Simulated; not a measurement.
Start from Au in the fcc (Cu type) structure (space group Fm-3m, No. 225; relaxed with 0.1 eV smearing).

```
CELL_PARAMETERS angstrom
      0.00000     2.07894     2.07894
      2.07894     0.00000     2.07894
      2.07894     2.07894     0.00000
ATOMIC_POSITIONS crystal
  Au 0.00000 0.00000 0.00000
```

Cartesian axes are those of the cell as printed.

All numbers come from PBE, scalar-relativistic without spin-orbit coupling.

Base values:

The pressure is 0.0 GPa and the shortest interatomic distance is 2.940 Å.

Now apply this change: strain tensor (xx, yy, zz, yz, xz, xy) = (−1.44, −0.47, +0.59, +0.46, −0.51, +0.21) %, atoms relaxed at fixed cell.

Q: What happens to the energy relative to the base?

A: The energy grows by 1.9 meV/atom.

Q: What happens to the pressure?

A: The pressure (mean of the normal stresses, compression positive) goes from zero to 2.0 GPa.

Q: What does the calculation give for the shortest interatomic distance after the change?

A: The shortest interatomic distance decreases by 0.034 Å to 2.906 Å.

Whether these cells are dynamically stable was not tested.
